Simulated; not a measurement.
A (0,16) black phosphorus nanotube has 64 atoms in a period of 4.351 Å, a mean diameter of 18.16 Å, and lies 159 meV/atom over the flat sheet relaxed at the same level.

Computed with PBE (plane waves to 420 eV, PAW). Mesh 1×1×8. No spin polarisation. It repeats along c; a and b span vacuum. A hypothetical model, rolled from the flat sheet. Only distortions within the start's symmetry and period were free.

### Question
Which bending rigidity of the sheet does this imply in the thin-plate picture?

### Answer
A plate bent to radius R stores D/(2R²) an area. The area an atom is π × 18.16 × 4.351/64 = 3.88 Å², so the stored energy is 0.159/3.88 = 0.0410 eV/Å². With R = 9.080 Å, D = 2R² × 0.0410 = 6.8 eV.
